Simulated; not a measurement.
A structure of (MgS)4/(MgSe)5 zinc blende (111) superlattice on MgS (MgS and MgSe held in this type, which need not be the stable form) off equilibrium:

```xyz
18
Lattice="4.0292 0.0000 0.0000 -2.0146 3.4894 0.0000 0.0000 0.0000 31.0801" Properties=species:S:1:pos:R:3 pbc="T T T"
Mg     0.0000     0.0000     0.0000
S      0.0000     0.0000     2.4674
Mg     0.0000     2.3262     3.2898
S      0.0000     2.3262     5.7572
Mg     2.0146     1.1631     6.5796
S      2.0146     1.1631     9.0470
Mg     0.0000     0.0000     9.8694
S      0.0000     0.0000    12.3368
Mg     0.0000     2.3262    13.1592
Se     0.0000     2.3262    15.8474
Mg     2.0146     1.1631    16.7434
Se     2.0146     1.1631    19.4315
Mg     0.0000     0.0000    20.3276
Se     0.0000     0.0000    23.0157
Mg     0.0000     2.3262    23.9117
Se     0.0000     2.3262    26.5998
Mg     2.0146     1.1631    27.4959
Se     2.0146     1.1631    30.1840
```

Level of theory: PBE (plane waves to 420 eV, PAW). Spin–orbit coupling is left out. Its k-point mesh 9×9×1, Fermi–Dirac width 0.01 eV.

Problem. What forces act on the atoms (eV/Å, in the order given), and what is the pressure?

Solution. 
| atom | Fx | Fy | Fz |
|---|---|---|---|
| Mg1 | 0.000 | 0.000 | 0.299 |
| S2 | 0.000 | 0.000 | 0.159 |
| Mg3 | 0.000 | 0.000 | -0.132 |
| S4 | 0.000 | 0.000 | 0.135 |
| Mg5 | 0.000 | 0.000 | -0.135 |
| S6 | 0.000 | 0.000 | 0.135 |
| Mg7 | 0.000 | 0.000 | -0.137 |
| S8 | 0.000 | 0.000 | 0.160 |
| Mg9 | 0.000 | 0.000 | 0.216 |
| Se10 | 0.000 | 0.000 | -0.667 |
| Mg11 | 0.000 | 0.000 | 0.645 |
| Se12 | 0.000 | 0.000 | -0.649 |
| Mg13 | 0.000 | 0.000 | 0.649 |
| Se14 | 0.000 | 0.000 | -0.649 |
| Mg15 | 0.000 | 0.000 | 0.649 |
| Se16 | 0.000 | 0.000 | -0.649 |
| Mg17 | 0.000 | 0.000 | 0.652 |
| Se18 | 0.000 | 0.000 | -0.680 |

Pressure: 2.26 GPa.
